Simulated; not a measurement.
Starting structure for the (100) surface of silicon, 1 pair of surface atoms bonded, B on one of 2 atoms under the surface, Cl on every dangling bond (bottom of the slab: built like the top, H on every dangling bond, free).

```
CELL_PARAMETERS angstrom
      7.73575     0.00000     0.00000
      0.00000     3.86787     0.00000
      0.00000     0.00000    32.00000
ATOMIC_POSITIONS crystal
  Si 0.35077 0.00000 0.29793
  Si 0.64923 0.00000 0.29793
  Si 0.25000 0.50000 0.34067
  Si 0.75000 0.50000 0.34067
  Si 0.50000 0.50000 0.38340
  Si 0.00000 0.50000 0.38340
  Si 0.50000 0.00000 0.42614
  Si 0.00000 0.00000 0.42614
  Si 0.75000 0.00000 0.46887
  Si 0.25000 0.00000 0.46887
  Si 0.75000 0.50000 0.51161
  Si 0.25000 0.50000 0.51161
  Si 0.00000 0.50000 0.55434
  Si 0.50000 0.50000 0.55434
  Si 0.00000 0.00000 0.59707
  Si 0.50000 0.00000 0.59707
  B  0.25000 0.00000 0.63981
  Si 0.75000 0.00000 0.63981
  Si 0.35077 0.50000 0.68254
  Si 0.64923 0.50000 0.68254
  H  0.29793 0.00000 0.25348
  H  0.70207 0.00000 0.25348
  Cl 0.27472 0.50000 0.74652
  Cl 0.72528 0.50000 0.74652
```

All values below come from PBE (plane waves to 420 eV, PAW).

Slab: 24 atoms, 15.8 Å thick at the start with caps and adatoms; k 4x7x1, smearing 0.025 eV, dipole-corrected; 4 atoms held, the rest relaxed; symmetry of the start imposed; spin-polarised, no spin-orbit, no U. Held atoms (counted from 1): 9, 10, 11, 12.

Task: Which atoms move most when this structure relaxes, how far, and what energy is gained?

Result: the energy falls by 2.23 eV; like top atoms buckled by 0.5 Å. It is one candidate, not shown to be the stable structure of the face. Moves over a fifth of the largest (Å, atoms counted from 1):

| atom | Δx | Δy | Δz |
|---|---|---|---|
| Cl23 | -0.67 | 0.00 | -0.89 |
| Si19 | -0.32 | 0.00 | -0.70 |
| Cl24 | -0.28 | 0.00 | -0.34 |
| Si20 | -0.14 | 0.00 | -0.32 |
| B17 | 0.13 | 0.00 | -0.28 |
| Si15 | 0.19 | 0.00 | 0.16 |
| H21 | -0.18 | 0.00 | 0.16 |
| H22 | 0.17 | 0.00 | 0.15 |

Path of the relaxation:

| step | E − E_final (eV) | largest force component (eV/Å) |
|---|---|---|
| 1 | 2.226 | 2.079 |
| 2 | 0.812 | 1.029 |
| 4 | 0.142 | 0.244 |
| 5 | 0.049 | 0.156 |
| 6 | 0.013 | 0.100 |
| 7 | 0.001 | 0.062 |
| 9 | 0.000 | 0.023 |
| 10 | 0.000 | 0.023 |
